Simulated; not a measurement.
The starting structures come from a database of crystals and need not be the phases stable at ambient conditions.

```yaml
crystal:
  lattice:
    - [4.89839, 0.00000, 0.00000]
    - [-2.44920, 4.24213, 0.00000]
    - [2.44920, 1.41404, 4.17472]
  atoms:
    - { symbol: B, position: [0.33574, 0.34571, 0.67423] }
    - { symbol: B, position: [0.66426, 0.65429, 0.32577] }
    - { symbol: B, position: [0.98006, 0.99003, 0.67423] }
    - { symbol: B, position: [0.01994, 0.00997, 0.32577] }
    - { symbol: B, position: [0.33574, 0.99003, 0.67423] }
    - { symbol: B, position: [0.66426, 0.00997, 0.32577] }
    - { symbol: B, position: [0.14780, 0.36836, 0.07276] }
    - { symbol: B, position: [0.85220, 0.63164, 0.92724] }
    - { symbol: B, position: [0.55888, 0.77944, 0.07276] }
    - { symbol: B, position: [0.44112, 0.22056, 0.92724] }
    - { symbol: B, position: [0.14780, 0.77944, 0.07276] }
    - { symbol: B, position: [0.85220, 0.22056, 0.92724] }
```

Space group of this cell: R-3m. The cell is taken as given.

Calculation: r2SCAN (plane waves, PAW).

The current runs along the normal of the first two printed vectors; no spin-orbit coupling. Scaled by the factor s: both lengths across the current (ions clamped). The meshes follow the cell: 10×10×10 and 12×12 across at s = 0.98, 8×8×8 and 12×12 across at s = 1.00, 8×8×8 and 12×12 across at s = 1.02.

```
s     mean pressure (GPa)  band gap (eV)
----  -------------------  -------------
0.98                 10.3              ?
1.00                 -0.2           1.63
1.02                 -9.1           1.75
```

Take the slope of the band gap against ln s from the two given rows, extrapolate to s = 0.98, and say what the run there gives.

Slope = (1.75 − 1.63) / ln 1.02 = 6.06 eV. The line gives 1.63 + (6.06) × ln 0.98 = 1.51 eV. The run gives 1.41 eV, about 0.1 eV under the line. The gaps are taken between band edges on the k-mesh, which is finer at s = 0.98 than in the other two runs, so part of this departure may come from the mesh and not from the strain.
